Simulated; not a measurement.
Reference: SrO (Fm-3m), PBE, rigid bands (plane waves, PAW, scalar-relativistic); axes and stresses refer to this cell.

```
CELL_PARAMETERS angstrom
      0.00000     2.56121     2.56121
      2.56121     0.00000     2.56121
      2.56121     2.56121     0.00000
ATOMIC_POSITIONS crystal
  Sr 0.00000 0.00000 0.00000
  O  0.50000 0.50000 0.50000
```

- band gap: 3.31 eV
- Seebeck coefficient, p-type 1e19 cm⁻³: 534 μV/K
- hole conductivity mass: 1.36 mₑ

Task: Change: biaxial stress in (001) of -1.8 GPa (compression positive). What happens to band gap, Seebeck coefficient, p-type 1e19 cm⁻³, hole conductivity mass?

Result: band gap moves little, to 3.25 eV; Seebeck coefficient, p-type 1e19 cm⁻³ moves little, to 521 μV/K; hole conductivity mass shrinks to 1.21 mₑ.

Task: Change: biaxial stress in (001) of -5.4 GPa (compression positive). What happens to band gap, Seebeck coefficient, p-type 1e19 cm⁻³, hole conductivity mass?

Result: band gap falls to 3.10 eV; Seebeck coefficient, p-type 1e19 cm⁻³ decreases to 451 μV/K; hole conductivity mass drops to 1.05 mₑ.

Task: Change: biaxial stress in (001) of 3.6 GPa (compression positive). What happens to band gap, Seebeck coefficient, p-type 1e19 cm⁻³, hole conductivity mass?

Result: band gap moves little, to 3.24 eV; Seebeck coefficient, p-type 1e19 cm⁻³ moves little, to 534 μV/K; hole conductivity mass drops to 1.19 mₑ.

Task: Change: biaxial stress in (111) of 1.8 GPa (compression positive). What happens to band gap, Seebeck coefficient, p-type 1e19 cm⁻³, hole conductivity mass?

Result: band gap moves little, to 3.29 eV; Seebeck coefficient, p-type 1e19 cm⁻³ moves little, to 540 μV/K; hole conductivity mass increases to 1.42 mₑ.

Task: Change: hydrostatic pressure of 3.6 GPa (compression positive). What happens to band gap, Seebeck coefficient, p-type 1e19 cm⁻³, hole conductivity mass?

Result: band gap moves little, to 3.29 eV; Seebeck coefficient, p-type 1e19 cm⁻³ grows to 559 μV/K; hole conductivity mass falls to 1.30 mₑ.

Task: Change: uniaxial stress along [001] of -5.4 GPa (compression positive). What happens to band gap, Seebeck coefficient, p-type 1e19 cm⁻³, hole conductivity mass?

Result: band gap moves little, to 3.22 eV; Seebeck coefficient, p-type 1e19 cm⁻³ falls to 505 μV/K; hole conductivity mass decreases to 1.21 mₑ.

Masses are for dilute carriers at 300 K, harmonic means over directions unless an axis is named. Seebeck coefficients are for the stated density at 300 K, with one relaxation time for all states and whether or not that doping can be reached. Spin-orbit coupling is left out unless a row names it. Stresses and pressures are the targets of the relaxation.  The structure type is held under load, also where the real crystal would transform.
